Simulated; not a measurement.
Defect migration in KCl (Fm-3m): interstitial Li, charge state +1. Method: PBE, PAW (plane waves to 420 eV).

Cell of 64 host sites held at the relaxed PBE lattice; the Γ point alone; Fermi-Dirac width 0.01 eV, spin-restricted; finite-size errors left in. Energies are static. The charge state is imposed; whether it is stable for some Fermi level was not computed. Sites that were not tried may lie lower.

Barriers: single points on a 2×2×2 k-point mesh shifted by half a step at the bands' geometries.

The step: several atoms move together, Li the farthest; the atom moves 3.19 Å along (0.00, -0.50, 0.00) of the unit cell; the moving atom starts with neighbours 4 Cl at 2.39 Å and ends with 4 Cl at 2.39 Å.

Estimate the migration barrier of this step that PBE, PAW returns for this input.

0.82 eV, the same both ways. At the saddle the moving atom has neighbours 2 Cl at 2.15 Å. The saddle point's order was not checked, and it lies on a symmetry element of the cell, where a band can be held.
